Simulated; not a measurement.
The starting structures come from a database of crystals and need not be the phases stable at ambient conditions.

 Where the default PAW files enter, the runs use the earlier of the program's two default sets.

By PBEsol, the system below comes out a metal.

Given:

```yaml
crystal:
  lattice:
    - [2.94992, 0.00000, 0.00000]
    - [0.00000, 4.17181, 0.00000]
    - [1.47496, 2.08590, 1.47496]
  atoms:
    - { symbol: Ta, position: [0.00000, 0.00000, 0.00000] }
```

Space group of this cell: Fm-3m, fcc (Cu type), a hypothetical phase here: tantalum is bcc at ambient conditions. The cell is taken as given; by PBEsol its mean pressure is 0.7 GPa.

Level of theory: PBEsol (plane waves, PAW).

The current runs along the normal of the first two printed vectors; no spin-orbit coupling. Scaled by the factor s: all lengths (ions clamped). The meshes follow the cell: 40×40×40 and 32×24 across at s = 0.98, 38×38×38 and 32×22 across at s = 1.00, 38×38×38 and 30×22 across at s = 1.02.

```tsv
s	mean pressure (GPa)	ballistic conductance per area (both spins) (× 10¹⁵ S/m²)
0.98	14.5	1.66
1.00	0.7	1.56
1.02	-10.2	?
```

Problem. Take the slope of the ballistic conductance per area (both spins) against ln s from the two given rows, extrapolate to s = 1.02, and say what the run there gives.

Solution. Slope = (1.66 − 1.56) / ln 0.98 = -4.95 × 10¹⁵ S/m². The line gives 1.56 + (-4.95) × ln 1.02 = 1.46 × 10¹⁵ S/m². The run gives 1.43 × 10¹⁵ S/m², slightly under the line. The gap is comparable with the rounding of the rows and may also reflect the changing meshes, so it doesn't establish a curvature.
